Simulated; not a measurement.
# A self-consistent single point of a (001) slab of K3Sb (cut from a parent of space group no. 194; 8 atoms in the cell) with the unnamed code

Method: PBEsol, default PAW files made with PBE (plane waves; the unnamed code).

Input as run:

Unnamed-code input:
```yaml
# K3Sb
crystal:
  lattice:
    - [6.055309, 0.000000, 0.000000]
    - [-3.027655, 5.244052, 0.000000]
    - [0.000000, 0.000000, 22.979703]
  atoms:
    - { symbol: K, position: [0.333333, 0.666667, 0.461581] }
    - { symbol: K, position: [0.666667, 0.333333, 0.538419] }
    - { symbol: K, position: [0.666667, 0.333333, 0.695383] }
    - { symbol: K, position: [0.333333, 0.666667, 0.304617] }
    - { symbol: K, position: [0.000000, 0.000000, 0.616901] }
    - { symbol: K, position: [0.000000, 0.000000, 0.383099] }
    - { symbol: Sb, position: [0.666667, 0.333333, 0.383099] }
    - { symbol: Sb, position: [0.333333, 0.666667, 0.616901] }
basis:
  ecutwfc: 30.9 Ry
kpoints:
  mp_grid: { grid: [4, 4, 1] }
hamiltonian:
  xc: pbesol
  pseudopotentials: { kind: paw }
scf:
  occupations: { method: fermi_dirac, width: 0.0015 Ry }
output:
  forces: true
  eigenvalues: true
  stress: true
```

Output, abridged:

```
WARN the atoms were moved onto the symmetric positions of the space group found under crystal.symmetry.tolerance 1.0e-5 (fractional …
WARN dft: RAYON_NUM_THREADS=1 ignored (pool sized by the plan → 1); use --threads N
Pseudopotentials: kind: paw
Pseudopotential: K, paw, valence charge 9
Pseudopotential: Sb, paw, valence charge 15
Crystal: 8 atoms, lattice volume = 729.706 Å³
Basis set: ecut = 420.4159175005146 eV, 14279 PW (Γ), exchange–correlation on 90×90×320 points (8 copies of the dense FFT grid, shifted against one another)
Bands: 51, of which v1, the nominal top of the filled ones, is band 42 counted from 1 (41 counted from 0)
Symmetry: 12 space group operations
Space group: P-3m1 (ITA 164), of the structure as read, at distance tolerance 9.0e-5 Å
k-points: 4 of 16
PAW frozen core: K, regenerated for the run's functional, and the local potential with it
PAW frozen core: Sb, regenerated for the run's functional, and the local potential with it
Initial density: superposition of atomic densities (neutral atoms: chi_scale 0, normalization atom), corrected by the library's trained network
Initial wavefunctions: pseudopotential atomic-orbital guess
Eigensolver: davidson
Functional: x = pbesol(κ = 0.804, μ = 0.12345679012345678), c = pbesol(β = 0.046)
SCF iter   1: F=—  HF=-21914.790734 eV  |F-HF|=—  |Δ(HF+E_count)|=         —  Δρ=1.54e-3  dr2=5.08e-2  ethr=1.77e-3  ⟨swp⟩=15.0  Hψ=1072  notcnv=0
all-band conjugate gradients solve this SCF's bands
preconditioner: auto → Resta (q_TF=auto, 1.903 Å⁻¹)
SCF iter   2: F=—  HF=-21914.792702 eV  |F-HF|=—  |Δ(HF+E_count)|=   1.97e-3  Δρ=8.01e-4  dr2=1.19e-2  ethr=6.05e-5  ⟨swp⟩=3.0  Hψ=356  notcnv=0  defer=17
SCF iter   3: F=—  HF=-21914.795691 eV  |F-HF|=—  |Δ(HF+E_count)|=   2.99e-3  Δρ=3.56e-4  dr2=3.66e-3  ethr=1.42e-5  ⟨swp⟩=2.0  Hψ=234  notcnv=0  defer=17
SCF iter   4: F=—  HF=-21914.798136 eV  |F-HF|=—  |Δ(HF+E_count)|=   2.45e-3  Δρ=1.13e-4  dr2=3.94e-4  ethr=4.36e-6  ⟨swp⟩=3.0  Hψ=244  notcnv=0  defer=17
SCF iter   5: F=—  HF=-21914.798517 eV  |F-HF|=—  |Δ(HF+E_count)|=   3.81e-4  Δρ=3.86e-5  dr2=2.97e-5  ethr=4.69e-7  ⟨swp⟩=2.8  Hψ=349  notcnv=0  defer=17
SCF iter   6: F=—  HF=-21914.798668 eV  |F-HF|=—  |Δ(HF+E_count)|=   1.52e-4  Δρ=1.34e-5  dr2=3.32e-6  ethr=3.54e-8  ⟨swp⟩=2.8  Hψ=312  notcnv=0  defer=17
SCF iter   7: F=—  HF=-21914.798673 eV  |F-HF|=—  |Δ(HF+E_count)|=   4.91e-6  Δρ=4.03e-6  dr2=3.72e-7  ethr=3.95e-9  ⟨swp⟩=2.2  Hψ=292  notcnv=0  defer=17
SCF iter   8: F=-21914.798674 eV  HF=-21914.798674 eV  |F-HF|=3.17e-10  |Δ(HF+E_count)|=   6.58e-7  Δρ=2.32e-6  dr2=4.69e-8  ethr=1.19e-10  ⟨swp⟩=16.8  Hψ=1057  notcnv=0
SCF 1 converged in 8 iterations: F = -21914.798674 eV  dr2 = 4.69e-8
SCF converged after 8 iterations
Free energy (F): -21914.798674 eV
Harris-Foulkes:  -21914.798674 eV  (|F-HF|=3.17e-10)
Internal energy: -21914.798673 eV  (E = F + TS)
E sigma→0 (E₀):  -21914.798673 eV
Entropy (-TS):   -0.000001 eV (-0.000 meV/atom)
Fermi energy:    0.773772 eV
--- Per-component energies (eV) ---
  E_band       = -1413.810157
  E_kinetic    = 1932.878605
  E_local      = -31537.711823  (includes V_loc(G=0)·N_el)
  E_nonlocal   = 811.386752
  E_hartree    = 14859.185410
  E_xc         = -1071.652626
  E_vxc        = -1169.885494  (∫ρ·V_xc dr)
  E_paw        = -13572.330588  (= ΣΔE_a)
  E_vpaw       = -1168.856594  (= ΣTr[D̂ρ^β])
  E_aug_tail   = -0.000023  (compensation charges beyond the density's cutoff)
  E_ewald      = 6662.134596
  E_core_change = 1.311025  (= ΣΔE_core)
  E_smearing   = -0.000001  (= −TS)
  E_closure    = -0.000000  (closes the sum)
  Σ components = -21914.798674   (vs F -21914.798674, Δ=0.00e0)
--- Forces (eV/Å), atoms counted from 1 ---
  atom   1  K      0.00000000    -0.00000000     0.04071155
  atom   2  K     -0.00000000     0.00000000    -0.04071155
  atom   3  K     -0.00000000     0.00000000    -0.07215686
  atom   4  K      0.00000000    -0.00000000     0.07215686
  atom   5  K     -0.00000000    -0.00000000    -0.03228022
  atom   6  K      0.00000000     0.00000000     0.03228022
  atom   7  Sb    -0.00000000    -0.00000000    -0.10520962
  atom   8  Sb     0.00000000     0.00000000     0.10520962
  max |Σ_I F_I| component: 1.16e-17 eV/Å
--- Stress (GPa, compression-positive) ---
       -0.505926      -0.000000      -0.000000
       -0.000000      -0.505926      -0.000000
       -0.000000      -0.000000      -0.071858
  P = ⅓ Tr σ = -0.3612 GPa (-3.612 kbar)
  The stress holds the Pulay correction. Without it, at fixed plane waves, as pw.x and ABINIT print it: P = -0.3640 GPa
--- Band table (eV) ---
  k-point 0: bands = ["-30.8741", "-30.8741", "-30.1261", "-30.1048", "-29.8627", "-29.8626", "-26.3505", "-26.3505", "-26.3414", "-26.3414", "-26.3414", "-26.3414", "-26.3272", "-26.3272", "-26.3272", "-26.3272", "-14.5030", "-14.5029", "-14.3904", [...]
  k-point 1: bands = ["-30.8741", "-30.8741", "-30.1232", "-30.1074", "-29.8629", "-29.8628", "-26.3506", "-26.3506", "-26.3414", "-26.3414", "-26.3414", "-26.3414", "-26.3272", "-26.3272", "-26.3271", "-26.3271", "-14.5037", "-14.5035", "-14.3926", [...]
  k-point 2: bands = ["-30.8740", "-30.8740", "-30.1186", "-30.1116", "-29.8631", "-29.8630", "-26.3507", "-26.3506", "-26.3414", "-26.3414", "-26.3414", "-26.3414", "-26.3271", "-26.3271", "-26.3269", "-26.3269", "-14.5044", "-14.5041", "-14.3948", [...]
  k-point 3: bands = ["-30.8740", "-30.8740", "-30.1186", "-30.1115", "-29.8631", "-29.8630", "-26.3507", "-26.3506", "-26.3414", "-26.3414", "-26.3414", "-26.3414", "-26.3271", "-26.3271", "-26.3269", "-26.3269", "-14.5043", "-14.5041", "-14.3951", [...]
```

The run converged in 8 iterations.

The starting cell comes from a database of computed structures (which also holds hypothetical and non-ambient phases and stackings), without a prior relaxation at this level. The slab is cut from that crystal, and its faces are unrelaxed. Its lattice was rescaled by up to half a per cent. Spin-orbit coupling is off.
